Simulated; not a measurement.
**Zr: thickness series**

Start from Zr in the hcp (Mg type) structure (space group P6_3/mmc, No. 194).

```xyz
2
Lattice="3.2313 0.0000 0.0000 -1.6157 2.7984 0.0000 0.0000 0.0000 5.1730" Properties=species:S:1:pos:R:3 pbc="T T T"
Zr     0.0000     1.8656     3.8798
Zr     1.6157     0.9328     1.2933
```

Cartesian axes are those of the cell as printed.

Free-standing slabs (1 atom(s) a layer) normal to the z axis with 15 Å of vacuum; in-plane cell held at bulk.

Calculations: DFT with PBE, PAW potentials and a 420 eV plane-wave cutoff, without spin-orbit coupling.

Notes on the quantities. excess energy per area of both faces: slab less bulk energy over the cell's area: twice a surface energy; uncertain by up to 0.1 J/m²; layer's space group: with vacuum.

| case | excess energy per area of both faces | layer's space group | thickness between the outermost nuclei |
|---|---|---|---|
| 1 layer | – | P6/mmm (No. 191) | – |
| 2 layers | 3.05 J/m² | P-3m1 (No. 164) | 2.30 Å |
| 3 layers | 3.23 J/m² | P-6m2 (No. 187) | 4.98 Å |
| 4 layers | 3.2 J/m² | P-3m1 (No. 164) | 7.53 Å |
| 5 layers | 3.2 J/m² | P-6m2 (No. 187) | 10.12 Å |
| 6 layers | 3.2 J/m² | P-3m1 (No. 164) | 12.70 Å |
| 7 layers | 3.2 J/m² | P-6m2 (No. 187) | 15.29 Å |

The excess energy carries the mismatch between the slab's and the bulk's meshes. Whether these cells are dynamically stable was not tested. All final runs are without spin polarisation.
